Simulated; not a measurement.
CdTe: energy against volume

CdTe (zinc blende, F-43m, 35.252 Å³/atom at rest, cube axes along x, y and z) under an equal strain ε along all three axes. r2SCAN in a plane-wave DFT program (PAW, default set), 500 eV, 9×9×9 Γ-centred mesh, Fermi-Dirac smearing 0.05 eV; ions are relaxed within the symmetry of each cell.

Here V stands for volume and E for E less E0.

| volume (Å³/atom) | E less E0 (meV/atom) | pressure (GPa) |
|---|---|---|
| 33.179 | 17.14 | 2.81 |
| 33.689 | 9.46 | 2.03 |
| 34.205 | 4.12 | 1.30 |
| 34.726 | 1.01 | 0.62 |
| 35.252 | 0.00 | 0.00 |
| 35.783 | 1.00 | -0.59 |
| 36.320 | 3.88 | -1.13 |
| 36.862 | 8.54 | -1.63 |
| 37.409 | 14.90 | -2.09 |
| 38.521 | ? | ? |

Fit E of the 9 rows that show it with the third-order Birch-Murnaghan form, a cubic in V^(-2/3). With u = V^(-2/3) - 0.0931, the rows have u = 0.0037481, 0.0027682, 0.0018016, 0.0008500, -0.0000869, -0.0010094, -0.0019193, -0.0028153, -0.0036976. Least squares gives E = 0.013 + 187.0·u + 1154180·u² + 4022772·u³. Residuals (row less fit): 0.000, 0.000, 0.000, 0.002, -0.005, 0.004, 0.003, -0.005, 0.002; standard error 0.004 (degrees of freedom: 5). Its minimum lies at u = -0.0000810, so V0 = (0.0930190)^(-3/2) = 35.25. There d²E/du² = 2306000 and d³E/du³ = 2.414e7, so B0 = (4/9) × 35.25^(-7/3) × 2306000 × 0.160218 = 40.3 GPa (the last factor turns the table's units into GPa).

**Question.** Predict the withheld E at V = 38.521 from the fit, and compare with the calculation.

**Answer.** u = -0.0054265, so E = 0.013 + 187.0 × (-0.0054265) + 1154180 × (-0.0054265)² + 4022772 × (-0.0054265)³ = 32.342 meV/atom. The calculation gives 32.31 meV/atom, 0.032 meV/atom below the prediction (0.1 % of the range of E in the table). The row lies outside the fitted rows, so this is an extrapolation. The fitted rows scatter only by rounding.

Other structures, which can take over under pressure, weren't tried. Rows are the converged runs of the series near zero and its far end; series whose fitted rows scatter by over a few per cent of the range, as at a crossing or softening among them, aren't shown in this form.
